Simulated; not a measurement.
## H on the 1x1 (100) surface of Ti3AlC (cut with top plane Al + Ti), one in a 1x1 cell, started at the site 'top Ti'

Host crystal: Ti3AlC, a metal or without a clear band gap (PBE).

Computed with PBE (plane waves to 420 eV, PAW).

Model: 13-atom slab, 8.3 Å thick at the start under the adsorbate (thin: gaps and levels are the slab's own), 8x8x1 mesh, Fermi-Dirac 0.1 eV, dipole correction, 5 atoms held, the rest relaxed; symmetry of the start imposed; no spin, no spin-orbit, no U, no dispersion correction. At the end it is bonded to Ti. In PBE this state lies 0.68 eV over the lowest of the starts that converged ('bridge Al-Ti (span 3.0 Å)').

The adsorption energy against ½ H2(g) is 0.40 eV and the work function of the top face is 6.41 eV. The change of the work function comes out as 2.73 eV and the change of the step from the bottom to the top vacuum level, against the clean slab is 2.73 eV. The energy released by relaxation is 0.15 eV and the height of the binding atom over the mean of the host atoms within 0.3 Å of the top one is 1.856 Å. The nearest host atoms of the binding atom is Ti at 1.76 Å, Al at 3.54 Å, C at 3.87 Å, the largest move of a host atom is 0.07 Å and the caution comes out as the clean host was not checked against rearrangement in a larger or rattled cell. The cost comes out as about 2.3 core-minutes (a rough figure).

A negative adsorption energy means that the adsorbate is more stable on the surface than in its reference.
